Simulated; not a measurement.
This concerns the reaction energy. Reaction: Pb (fcc) + 1/2 O2 (gas) + H2O (gas) → PbH2O2 (P-3m1). A negative value means that the right-hand side lies lower.

PbH2O2 (P-3m1), 5 atoms in the cell; this is a structure built by hand that this text hasn't matched to a measured one, k-point mesh 12×12×6 on the run's own vectors.
```
CELL_PARAMETERS angstrom
      4.02359     0.00000     0.00000
     -2.01179     3.48453     0.00000
      0.00000     0.00000     4.78436
ATOMIC_POSITIONS crystal
  Pb 0.00000 0.00000 0.00000
  H  0.66667 0.33333 0.54525
  H  0.33333 0.66667 0.45475
  O  0.66667 0.33333 0.74883
  O  0.33333 0.66667 0.25117
```

Pb (fcc, Fm-3m), 1 atom in the cell, k-point mesh 20×20×20 on the run's own vectors. Conventional cell: a = b = c = 4.959 Å, α = β = γ = 90.00°.

An isolated O2 molecule (triplet) in a box of 11 × 11 × 13 Å.

An isolated H2O molecule (singlet) in a box of 11 × 13 × 13 Å.

All numbers come from an electronic-structure code, plane waves with PAW, the program's default PAW set, cutoff 420 eV, 500 eV for r2SCAN. The structures are at rest with PBE+D3(BJ); other levels are single points on them. HSE06 runs on coarser k-point meshes, mended by the PBE difference between the two meshes. Some cells are metallic or hold partly filled levels, where a hybrid on a coarse mesh is less sure. Neutral cells; Fermi-Dirac smearing of at most 0.10 eV in the solids, energies taken to zero width. The lattices are those relaxed with PBE+D3(BJ), so at other levels the solids can be strained, which adds to the spread. A dispersion term (D3(BJ), or D4 for r2SCAN) was computed beside these levels and is taken off wherever the name lacks it. Static lattices, no vibrational contributions. The structures are the rest points that the relaxations reached, not proven lowest. Spin-orbit coupling is left out.

Q: What is the computed value (PBE)?

A: -2.44 eV, for Pb (fcc) + 1/2 O2 (gas) + H2O (gas) → PbH2O2 (P-3m1).

Q: How does the value move with the functional?

A: 
| Method | value (eV) | less PBE |
|---|---|---|
| r2SCAN | -2.71 | -0.27 |
| HSE06 | -2.21 | 0.23 |

The levels span 0.50 eV, from r2SCAN (-2.71) to HSE06 (-2.21).
